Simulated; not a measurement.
**(ZnTe)7/(HgS)7 zinc blende (110) superlattice on ZnTe (HgS held in this type, which need not be the stable form)**

A (110) superlattice of 7 layers of ZnTe and 7 of HgS (both in the zinc blende type), in-plane lattice that of ZnTe; the cell holds Zn7Te7Hg7S7 (HgS held in this type, which need not be the stable form).

The numbers are results of PBE (plane waves to 420 eV, PAW), not measurements. No spin–orbit coupling; with elements this heavy it can move edges by tenths of an eV. Its k-point mesh 7×5×1, Fermi–Dirac width 0.01 eV.

```
Quantity                                                                                                               Value
------------------------------------------------------------------  --------------------------------------------------------
period                                                                                                               29.65 Å
in-plane lattice vector                                                                                              4.370 Å
PBE gap of the superlattice over the mesh and listed points off it  under 0.05 eV, a closing that PBE's small gaps can cause
```

```xyz
28
Lattice="4.3699 0.0000 0.0000 0.0000 6.1800 0.0000 0.0000 0.0000 29.6528" Properties=species:S:1:pos:R:3 pbc="T T T"
Zn     0.0000    -0.1861    -0.1483
Te     2.1850     1.3675     0.0083
Zn     2.1850     2.9264     2.1663
Te     0.0000     4.4781     2.1007
Zn     0.0000    -0.1747     4.3008
Te     2.1850     1.3758     4.3345
Zn     2.1850     2.9249     6.5063
Te     0.0000     4.4738     6.5063
Zn     0.0000    -0.1747     8.7118
Te     2.1850     1.3758     8.6781
Zn     2.1850     2.9264    10.8463
Te     0.0000     4.4781    10.9119
Zn     0.0000    -0.1861    13.1609
Te     2.1850     1.3675    13.0043
Hg     2.1850     3.2488    15.1340
S      0.0000     4.7453    15.1367
Hg     0.0000     0.2324    17.2039
S      2.1850     1.6804    17.2388
Hg     2.1850     3.3203    19.2895
S      0.0000     4.7809    19.2619
Hg     0.0000     0.2176    21.3327
S      2.1850     1.6835    21.3327
Hg     2.1850     3.3203    23.3759
S      0.0000     4.7809    23.4035
Hg     0.0000     0.2324    25.4614
S      2.1850     1.6804    25.4265
Hg     2.1850     3.2488    27.5313
S      0.0000     4.7453    27.5287
```
